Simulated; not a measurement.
Subject: the energy change from cell B to cell A (net 3 As taken out and 3 Ga added, other atoms rearranged, in a slab cell with eight atoms a plane). Reaction: cell B + 3 GaAs (zinc blende) → cell A + 3/2 As4 (gas). Negative: the products are lower in energy.

Cell A: a slab of GaAs (zinc blende, F-43m) cut along (100), 66 atoms, square cell of 11.49 Å (132.1 Å²), symmetry P1 within 0.02 Å, 10.0 Å thick under 16 Å of vacuum, in-plane vectors held at the crystal's; planes from bottom to top: H8 | H | Ga8H3 | As8 | Ga8 | As8 | Ga8 | Ga3As8 | As3, its two faces unlike (dipole correction applied); added, foreign or displaced atoms, above the top plane and below the bottom plane and within the planes: GaAs bound through Ga to 2 As at 2.43–2.47 Å; GaAs bound through Ga to 2 As at 2.44 Å; GaAs bound through Ga to 2 As at 2.43–2.46 Å; H bound to 1 Ga at 1.57 Å; six times H bound to 1 Ga at 1.56 Å; H bound to 2 Ga at 1.73 Å and others; spin state with PBE: run without spin, k-point mesh 2×2×1.
```
CELL_PARAMETERS angstrom
     11.49285     0.00000     0.00000
      0.00000    11.49285     0.00000
      0.00000     0.00000    25.97536
ATOMIC_POSITIONS crystal
  As 0.99585 0.49544 0.64555
  As 0.24926 0.75094 0.63744
  As 0.99188 0.02393 0.64672
  As 0.24404 0.24629 0.64491
  As 0.50063 0.50049 0.63628
  As 0.74093 0.74870 0.62876
  As 0.49661 0.99238 0.62855
  As 0.77200 0.24397 0.64615
  Ga 0.11092 0.61746 0.58527
  Ga 0.36787 0.86887 0.57290
  Ga 0.12018 0.13247 0.58363
  Ga 0.36754 0.35970 0.58457
  Ga 0.61917 0.62029 0.57242
  Ga 0.89066 0.88964 0.58677
  Ga 0.63620 0.14420 0.58617
  Ga 0.88246 0.37288 0.58378
  As 0.99820 0.75206 0.52933
  As 0.99888 0.25039 0.52444
  As 0.24472 0.49495 0.53106
  As 0.49603 0.74753 0.51907
  As 0.24154 0.00379 0.52541
  As 0.50015 0.24891 0.52758
  As 0.75445 0.49409 0.52517
  As 0.75094 0.00343 0.53116
  Ga 0.11802 0.87516 0.47185
  Ga 0.12741 0.37345 0.47074
  Ga 0.36586 0.61350 0.47088
  Ga 0.62817 0.88362 0.47198
  Ga 0.37165 0.12491 0.47177
  Ga 0.62611 0.37165 0.47105
  Ga 0.87804 0.62562 0.47297
  Ga 0.86973 0.12462 0.47128
  As 0.99591 0.49638 0.41618
  As 0.24706 0.74928 0.41685
  As 0.00141 0.00494 0.41543
  As 0.24862 0.24640 0.41532
  As 0.49799 0.49487 0.41622
  As 0.74918 0.74942 0.41742
  As 0.49801 0.00205 0.41646
  As 0.74856 0.25056 0.41462
  Ga 0.12128 0.62323 0.36674
  Ga 0.39664 0.85240 0.36410
  Ga 0.13631 0.11584 0.35519
  Ga 0.39077 0.35369 0.36251
  Ga 0.60677 0.63844 0.36382
  Ga 0.86232 0.88879 0.36810
  Ga 0.60448 0.14370 0.36243
  Ga 0.84730 0.39876 0.35865
  Ga 0.18565 0.94772 0.66274
  As 0.34873 0.08263 0.68852
  Ga 0.44518 0.69555 0.66364
  As 0.59363 0.84546 0.68748
  Ga 0.69671 0.43778 0.66250
  As 0.83162 0.60068 0.68863
  H  0.22562 0.02073 0.33743
  H  0.06015 0.19097 0.31844
  H  0.12111 0.62574 0.30653
  H  0.49780 0.24887 0.35496
  H  0.35474 0.39287 0.30719
  H  0.63943 0.10445 0.30696
  H  0.49949 0.74774 0.37001
  H  0.37127 0.87382 0.30609
  H  0.62149 0.62931 0.30443
  H  0.90559 0.34629 0.30988
  H  0.75147 0.49872 0.35516
  H  0.83883 0.90625 0.30930
```

Cell B: a slab of GaAs (zinc blende, F-43m) cut along (100), 66 atoms, square cell of 11.49 Å (132.1 Å²), symmetry P1 within 0.02 Å, 10.0 Å thick under 16 Å of vacuum, in-plane vectors held at the crystal's; planes from bottom to top: H8 | Ga8H4 | As8 | Ga8 | As8 | Ga8 | As8 | As6, its two faces unlike (dipole correction applied); added, foreign or displaced atoms, above the top plane and below the bottom plane and within the planes: GaH bound through Ga to 2 As at 2.39 Å; two times As2 bound through As to 2 As at 2.51–2.52 Å; As2 bound through As to 2 As at 2.53 Å; five times H bound to 1 Ga at 1.56 Å; H bound to 1 Ga at 1.57 Å; H bound to 2 Ga at 1.73 Å and others; spin state with PBE: run without spin, k-point mesh 2×2×1.
```yaml
crystal:
  lattice:
    - [11.49285, 0.00000, 0.00000]
    - [0.00000, 11.49285, 0.00000]
    - [0.00000, 0.00000, 25.93584]
  atoms:
    - { symbol: As, position: [0.99351, 0.48974, 0.64670] }
    - { symbol: As, position: [0.26496, 0.75165, 0.62936] }
    - { symbol: As, position: [0.01184, 0.00464, 0.64718] }
    - { symbol: As, position: [0.24512, 0.23776, 0.64730] }
    - { symbol: As, position: [0.50758, 0.50900, 0.62923] }
    - { symbol: As, position: [0.74100, 0.74303, 0.62928] }
    - { symbol: As, position: [0.49841, 0.98534, 0.62931] }
    - { symbol: As, position: [0.76035, 0.25677, 0.64654] }
    - { symbol: Ga, position: [0.10870, 0.61289, 0.58622] }
    - { symbol: Ga, position: [0.37973, 0.87031, 0.56918] }
    - { symbol: Ga, position: [0.12604, 0.12357, 0.58465] }
    - { symbol: Ga, position: [0.36851, 0.35173, 0.58633] }
    - { symbol: Ga, position: [0.62657, 0.62403, 0.56912] }
    - { symbol: Ga, position: [0.89644, 0.88314, 0.58599] }
    - { symbol: Ga, position: [0.63718, 0.14200, 0.58572] }
    - { symbol: Ga, position: [0.87916, 0.37128, 0.58395] }
    - { symbol: As, position: [0.00341, 0.74842, 0.52755] }
    - { symbol: As, position: [0.00245, 0.24662, 0.52627] }
    - { symbol: As, position: [0.24944, 0.49316, 0.53262] }
    - { symbol: As, position: [0.50358, 0.74774, 0.51532] }
    - { symbol: As, position: [0.24835, 0.00367, 0.52512] }
    - { symbol: As, position: [0.50129, 0.24586, 0.52710] }
    - { symbol: As, position: [0.75689, 0.49081, 0.52429] }
    - { symbol: As, position: [0.75649, 0.00193, 0.53175] }
    - { symbol: Ga, position: [0.12499, 0.87848, 0.47150] }
    - { symbol: Ga, position: [0.13431, 0.36793, 0.47266] }
    - { symbol: Ga, position: [0.36987, 0.61103, 0.47058] }
    - { symbol: Ga, position: [0.63608, 0.88417, 0.46928] }
    - { symbol: Ga, position: [0.37499, 0.12296, 0.46969] }
    - { symbol: Ga, position: [0.62706, 0.36941, 0.47073] }
    - { symbol: Ga, position: [0.87726, 0.62299, 0.47214] }
    - { symbol: Ga, position: [0.87766, 0.12058, 0.47088] }
    - { symbol: As, position: [0.99835, 0.48842, 0.41705] }
    - { symbol: As, position: [0.25804, 0.75341, 0.41762] }
    - { symbol: As, position: [0.00446, 0.00024, 0.41406] }
    - { symbol: As, position: [0.25157, 0.24486, 0.41397] }
    - { symbol: As, position: [0.50015, 0.49202, 0.41534] }
    - { symbol: As, position: [0.75623, 0.74960, 0.41554] }
    - { symbol: As, position: [0.50370, 0.00153, 0.41480] }
    - { symbol: As, position: [0.75038, 0.24613, 0.41497] }
    - { symbol: Ga, position: [0.09228, 0.65650, 0.38238] }
    - { symbol: Ga, position: [0.40970, 0.84972, 0.36030] }
    - { symbol: Ga, position: [0.12202, 0.12905, 0.35436] }
    - { symbol: Ga, position: [0.39357, 0.35185, 0.36101] }
    - { symbol: Ga, position: [0.63103, 0.61775, 0.36342] }
    - { symbol: Ga, position: [0.89306, 0.86106, 0.36209] }
    - { symbol: Ga, position: [0.60824, 0.14239, 0.36030] }
    - { symbol: Ga, position: [0.84429, 0.39718, 0.36100] }
    - { symbol: As, position: [0.18317, 0.90595, 0.68798] }
    - { symbol: As, position: [0.34378, 0.06641, 0.68804] }
    - { symbol: As, position: [0.42355, 0.66743, 0.68590] }
    - { symbol: As, position: [0.58236, 0.82673, 0.68591] }
    - { symbol: As, position: [0.66222, 0.42774, 0.68779] }
    - { symbol: As, position: [0.82260, 0.58837, 0.68779] }
    - { symbol: H, position: [0.20198, 0.04829, 0.32138] }
    - { symbol: H, position: [0.03217, 0.21783, 0.33174] }
    - { symbol: H, position: [0.00329, 0.74587, 0.35015] }
    - { symbol: H, position: [0.50162, 0.24774, 0.35372] }
    - { symbol: H, position: [0.35922, 0.38990, 0.30526] }
    - { symbol: H, position: [0.64466, 0.10664, 0.30456] }
    - { symbol: H, position: [0.50358, 0.74544, 0.36266] }
    - { symbol: H, position: [0.35863, 0.89007, 0.30780] }
    - { symbol: H, position: [0.62620, 0.62412, 0.30343] }
    - { symbol: H, position: [0.88198, 0.36977, 0.30472] }
    - { symbol: H, position: [0.74715, 0.50279, 0.36583] }
    - { symbol: H, position: [0.86432, 0.88578, 0.30429] }
```

Reference: GaAs (zinc blende, F-43m), 16 atoms in the cell, the relaxed perfect crystal repeated, atoms not moved again, k-point mesh 2×2×8 on the run's own vectors.

Reference: an isolated As4 molecule (singlet) in a box of 13 × 13 × 14 Å.
```xyz
4

As     0.8666     0.8666     0.8666
As     0.8666    -0.8666    -0.8666
As    -0.8666     0.8666    -0.8666
As    -0.8666    -0.8666     0.8666
```

Plane-wave PAW calculations with the program, its default PAW set, cutoff 420 eV, 500 eV for r2SCAN. The structures are at rest with PBE, within the held lattices; other levels are single points on them. Neutral cells; Fermi-Dirac smearing of at most 0.05 eV in the solids, energies taken to zero width. The lattices are those relaxed with PBE, so at other levels the solids can be strained, which adds to the spread. Larger cells are relaxed from a start prepared with the learned potential CHGNet till forces fall under 0.03 eV/Å, which some starts already meet. A dispersion term (D3(BJ), or D4 for r2SCAN) was computed beside these levels and is taken off wherever the name lacks it. The PAW files were made for PBE and serve at the other functionals too. Space groups of crystals are read within 0.01 Å. Static lattices, no vibrational contributions. The structures are the rest points that the relaxations reached, not proven lowest. No correction for cell size. The hydrogens on the bottom face are also arranged differently in the two cells (one that sits on a single Ga in cell A bridges two Ga in cell B), so the energy change is not that of the top face alone.

Problem. What is the computed value (r2SCAN)?

Solution. 3.37 eV, for cell B + 3 GaAs (zinc blende) → cell A + 3/2 As4 (gas).

Problem. How does the value move with the functional?

Solution. 
| Level | value (eV) | less r2SCAN |
|---|---|---|
| PBE | 2.66 | -0.71 |

The levels shown span 0.71 eV, from PBE (2.66) to r2SCAN (3.37).
